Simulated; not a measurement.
Consider a 32-atom cell of (Al,Y)N started in the wurtzite structure, site fractions Al 0.938, Y 0.062, short-range order -0.07 in the first shell of the mixed sites (0 is random, a negative value favours unlike neighbours), space group P3m1 at the end, an ordered arrangement that its symmetry holds. Its start:

```xyz
32
Lattice="6.3482 0.0000 0.0000 -3.1741 5.4977 0.0000 0.0000 0.0000 10.1346" Properties=species:S:1:pos:R:3 pbc="T T T"
Al     0.0000     1.8326    -0.0351
Al     0.0000     1.8326     5.0540
Al    -1.5694     4.5916     0.0762
Al    -1.5554     4.5997     4.9912
Al     3.1741     1.8122     0.0762
Al     3.1741     1.7961     4.9912
Al     1.5694     4.5916     0.0762
Al     1.5554     4.5997     4.9912
Al     1.5733     0.9242     2.5268
Al     1.6179     0.8984     7.5543
Al     0.0000     3.6492     2.5268
Al     0.0000     3.7008     7.5543
Al     4.7749     0.9242     2.5268
Al     4.7303     0.8984     7.5543
Al     3.1741     3.6651     2.5258
Y      3.1741     3.6651     7.6057
N      0.0000     1.8326     1.8821
N      0.0000     1.8326     6.9993
N     -1.5713     4.5905     1.9770
N     -1.4371     4.6680     6.8642
N      3.1741     1.8144     1.9770
N      3.1741     1.6594     6.8642
N      1.5713     4.5905     1.9770
N      1.4371     4.6680     6.8642
N      1.5648     0.9291     4.4132
N      1.5976     0.9102     9.5174
N      0.0000     3.6395     4.4132
N      0.0000     3.6773     9.5174
N      4.7834     0.9291     4.4132
N      4.7507     0.9102     9.5174
N      3.1741     3.6651     4.4741
N      3.1741     3.6651     9.8330
```

These are PBE (plane waves to 420 eV, PAW) values and carry that method's errors. Spin–orbit coupling is left out; PBE gaps are too small against experiment. Its k-point mesh 4×4×2, Fermi–Dirac width 0.01 eV.

Question: Predict the alloy's volume, bond lengths and gap.

Answer: The volume per atom is 11.07 Å³. The Al–N bonds is 1.918 Å on average, from 1.866 to 1.965 (60) and the shortest N–Y bonds are 2.134 Å. Y has four N neighbours; the next N, at 3.158 Å, is not bonded to it. The fourfold coordination of wurtzite is kept, with longer bonds around Y. The PBE gap over the mesh and listed points off it is 3.43 eV.
